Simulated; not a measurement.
Base system: Ge in the diamond structure (space group Fd-3m, No. 227; a = 5.6762 Å).

It is then changed as follows: full substitution Ge → Si, then cell and atoms are relaxed.

Levels (PAW): PBEsol (420 eV, no SOC); r2SCAN (500 eV, no spin-orbit coupling); HSE06 (420 eV, no spin-orbit coupling).

One geometry, relaxed with PBEsol, under each level:

Notes on the quantities. hole mass: degenerate bands, along [100].

```tsv
level	band gap	lowest conduction level above the VBM at special points	electron mass	hole mass	pressure
PBEsol	0.47 eV	X 0.60 eV; K 1.10 eV; U 1.10 eV; L 1.46 eV	0.93 mₑ along k, 0.19 mₑ across (off the special points)	0.17, 0.26, 0.26 mₑ (at Γ)	0.00 GPa
r2SCAN	0.76 eV	X 0.91 eV; K 1.42 eV; U 1.42 eV; L 1.87 eV	0.91 mₑ along k, 0.19 mₑ across (off the special points)	0.17, 0.25, 0.25 mₑ (at Γ)	0.57 GPa
HSE06	[?]	[?]	–	–	–
```

Problem. Give the withheld HSE06 results.

Solution. 
- HSE06, band gap: 1.13 eV
- HSE06, lowest conduction level above the VBM at special points: X 1.28 eV; K 1.81 eV; U 1.81 eV; Γ 3.31 eV (L was not computed at this level)

Single points use the geometry relaxed with PBEsol. Their cutoffs differ, which shifts pressures a little. The hybrid gap comes from the SCF mesh plus the semilocal run's edge points and a few special points and is an upper bound. Masses are band curvatures over ±0.01 Å⁻¹ around the edge. Along k means along the line from Γ to the band edge. No phonon test of stability was made.
